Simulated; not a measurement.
Subject: the formation energy of ZnSnO3 (R3c) from the elements. Reaction: Zn (hcp) + Sn (white tin) + 3/2 O2 (gas) → ZnSnO3 (R3c). The sign is products less reactants. The value is per atom of the solid.

ZnSnO3 (R3c), 10 atoms in the cell; this is a cell from a database of computed structures that this text hasn't matched to a measured one, k-point mesh 8×8×8 on the run's own vectors.
```
SnZnO3
1.0
   -2.67101     4.62632     0.00000
   -5.34201     0.00000     0.00000
   -2.67101     1.54211     4.73633
Zn Sn O
2 2 6
Direct
  0.28340   0.28340   0.14981
  0.78340   0.78340   0.64981
  0.00186   0.00186   0.99442
  0.50186   0.50186   0.49442
  0.21337   0.89330   0.28667
  0.89330   0.60666   0.28667
  0.60666   0.21337   0.28667
  0.71337   0.10666   0.78667
  0.39330   0.71337   0.78667
  0.10666   0.39330   0.78667
```

Zn (hcp, P6₃/mmc), 2 atoms in the cell, k-point mesh 30×30×12 on the run's own vectors. Conventional cell: a = b = 2.6474 Å, c = 5.0189 Å, α = β = 90.00°, γ = 120.00°.

Sn (white tin, I4₁/amd), 2 atoms in the cell, k-point mesh 22×22×22 on the run's own vectors. Conventional cell: a = b = 5.9457 Å, c = 3.2170 Å, α = β = γ = 90.00°.

An isolated O2 molecule (triplet) in a box of 11 × 11 × 13 Å.

All numbers come from an electronic-structure code, plane waves with PAW, the program's default PAW set, cutoff 420 eV. The structures are at rest with PBE; other levels are single points on them. HSE06 runs on coarser k-point meshes, mended by the PBE difference between the two meshes. Some cells are metallic or hold partly filled levels, where a hybrid on a coarse mesh is less sure. Neutral cells; Fermi-Dirac smearing of at most 0.10 eV in the solids, energies taken to zero width. The lattices are those relaxed with PBE, so at other levels the solids can be strained. A dispersion term (D3(BJ), or D4 for r2SCAN) was computed beside these levels and is taken off wherever the name lacks it. No zero-point or thermal terms. The structures are the rest points that the relaxations reached, not proven lowest. The runs are scalar-relativistic, without spin-orbit coupling.

Q: Give the value at the level HSE06.

A: -1.60 eV/atom, for Zn (hcp) + Sn (white tin) + 3/2 O2 (gas) → ZnSnO3 (R3c).
